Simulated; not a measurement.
HgTe: pressure series

The parent structure is HgTe in the zinc blende structure (space group F-43m, No. 216; a = 6.6507 Å).

Cell and atoms are relaxed at each pressure.

Computed with PBE, PAW, 420 eV (without spin-orbit coupling).

Notes on the quantities. enthalpy: H = E + PV relative to the base's energy.

| case | density | enthalpy | shortest interatomic distance |
|---|---|---|---|
| base | 7.41 g/cm³ | – | 2.880 Å |
| pressure −2 GPa | 6.91 g/cm³ | -0.47 eV/atom | 2.948 Å |
| pressure −1 GPa | ___ | -0.23 eV/atom | 2.911 Å |
| pressure 0.9 GPa | ___ | +0.20 eV/atom | 2.857 Å |
| pressure 2.1 GPa | 7.82 g/cm³ | +0.47 eV/atom | 2.829 Å |
| pressure 4.5 GPa | 8.20 g/cm³ | +0.98 eV/atom | 2.784 Å |
| pressure 9 GPa | ___ | +1.88 eV/atom | 2.721 Å |
| pressure 15 GPa | 9.40 g/cm³ | +3.00 eV/atom | 2.661 Å |
| pressure 22.5 GPa | ___ | +4.31 eV/atom | 2.604 Å |
| pressure 30 GPa | 10.55 g/cm³ | +5.55 eV/atom | 2.560 Å |

Problem. Complete the table.

Solution. 
- pressure −1 GPa, density: 7.18 g/cm³
- pressure 0.9 GPa, density: 7.59 g/cm³
- pressure 9 GPa, density: 8.78 g/cm³
- pressure 22.5 GPa, density: 10.02 g/cm³

Load acts through the strain it causes; cell and atoms are relaxed under it. Whether these cells are dynamically stable was not tested. Tetrahedral semiconductors of this kind turn to denser phases somewhere between about 1 and 50 GPa; those were not computed, so compressed cells here can lie past the real transition. All final runs are without spin polarisation.
